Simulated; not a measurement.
Consider TiNi in the CsCl type structure (space group Pm-3m, No. 221; a = 2.9715 Å; not spin-polarised; a cell from a computed database, its experimental status unchecked; relaxed with 0.1 eV smearing). Axes: x, y, z lie along the cube axes.

Computed with PBEsol (PAW; 420 eV plane waves; no spin-orbit coupling).

For the base:

* **Volume per atom**: 13.12 Å³
* **Pressure**: 0.0 GPa

Perturbation: biaxial strain +1.68 %, plane normal [001], relaxed out of plane (Cartesian); in-plane vectors clamped, the third vector and the atoms free.

### Question
Estimate the effect on the volume per atom, energy relative to the base and pressure.

### Answer
The volume per atom rises by 0.05 Å³ (13.12 Å³ → 13.17 Å³); the energy rises by 1.5 meV/atom; the pressure (mean of the normal stresses, compression positive) goes from zero to -0.7 GPa.

Whether these cells are dynamically stable was not tested. Starting moments died away, wholly or in part, for the base; another magnetic solution may exist. The final runs are not spin-polarised.
